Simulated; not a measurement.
For ZnSnP₂ (I-42d, No. 122; start mp-4175), PBEsol (plane waves, PAW) gives:

```
Item                               Value
------------------------------  --------
equilibrium lattice constant a   5.621 Å
c axis length                   11.283 Å
```

### Question
What does PBE-D4 (plane waves, PAW) give for the same quantities?

### Answer

- lattice constant a: 5.630 Å (rises by 0.2 %)
- lattice parameter c: 11.299 Å (goes up by 0.1 %)

Changes are worked out from the printed values.

Unless a cell is named, each level is at its own relaxed cell (PBEsol 22.28, PBE-D4 22.38 Å³/atom).

Caveats: the relaxation could not lower the start's symmetry, so the cell can be a saddle point above a distorted one (PBEsol, PBE-D4). The program's density-functional and Hartree–Fock values are scalar-relativistic unless marked +SOC, with PAW data made under PBE.

A start named mp-… is a Materials Project structure, which can be a computed phase never made.
